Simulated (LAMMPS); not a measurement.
One boundary with several potentials: a symmetric tilt boundary about [1-10] in Fe (bcc), boundary plane (111) of one grain on (-1-11) of the other, Σ3.

The levels:
- EAM-type FeCr.cdeam: classical force field (static), pair style eam/cd, file FeCr.cdeam (LAMMPS); Stukowski, Sadigh, Erhart and Caro, Model Simul Mater Sci Eng, 7, 075005 (2009)
- EAM-type VFe_mm.eam.fs: classical force field (static), pair style eam/fs, file VFe_mm.eam.fs (LAMMPS)
- MEAM AlSiMgCuFe.meam: classical force field (static), pair style meam, file AlSiMgCuFe.meam (LAMMPS); Jelinek, Groh, Horstemeyer, Houze, Kim, Wagner, Moitra and Baskes, Phys Rev B, 85, 245102 (2012)
- MEAM MoCoNiVFeAlCr_2nn.meam: classical force field (static), pair style meam, file MoCoNiVFeAlCr_2nn.meam (LAMMPS); Wang, J., Kwon, H., Kim, H.S. et al. A neural network model for high entropy alloy design. npj Comput Mater 9, 60 (2023).

```
potential                        energy  excess volume  lattice constant
---------------------------  ----------  -------------  ----------------
EAM-type FeCr.cdeam           1.29 J/m²         0.34 Å           2.855 Å
EAM-type VFe_mm.eam.fs        1.31 J/m²         0.36 Å           2.855 Å
MEAM AlSiMgCuFe.meam          0.90 J/m²              –           2.851 Å
MEAM MoCoNiVFeAlCr_2nn.meam   1.11 J/m²         0.22 Å           2.864 Å
```

With MEAM AlSiMgCuFe.meam, an anneal at 1358 K removed the boundary from the small cell (145 atoms) and left a perfect crystal (0.003 J/m², no excess volume). That is no boundary energy; the table gives the lowest energy of the other starts, without an excess volume.

Caution: for some boundaries under three starts reached the lowest energy, so a lower structure may have been missed.
